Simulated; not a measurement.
## Response to strain in Ca3PbO

Start from Ca3PbO in the anti-perovskite structure (space group Pm-3m, No. 221; a = 4.800 Å). Axes: x, y, z lie along the cube axes.

Strains are applied to the cell and any free atomic positions relax; under biaxial strain the out-of-plane vector relaxes too.

Method: PBEsol (plane waves to 420 eV, PAW, scalar-relativistic without spin-orbit coupling).

Notes on the quantities. pressure: mean of the normal stresses, compression positive; energy relative to the base: free energy F.

```tsv
case	pressure	volume per atom	energy relative to the base	space group
base	0.0 GPa	22.11 Å³	0 meV/atom	Pm-3m (No. 221)
biaxial strain +4.78 %, plane normal [001], relaxed out of plane	-3.1 GPa	23.71 Å³	+34 meV/atom	P4/mmm (No. 123)
biaxial strain +4.11 %, plane normal [110], relaxed out of plane	-3.2 GPa	23.65 Å³	+29 meV/atom	Cmmm (No. 65)
uniaxial strain ε_yy = +0.54 %	-0.3 GPa	22.23 Å³	+0.2 meV/atom	P4/mmm (No. 123)
uniaxial strain ε_zz = +1.45 %	-0.8 GPa	22.43 Å³	+1.6 meV/atom	P4/mmm (No. 123)
```

Whether these cells are dynamically stable was not tested. All final runs are without spin polarisation.

The program is a quantum-chemistry and plane-wave code.
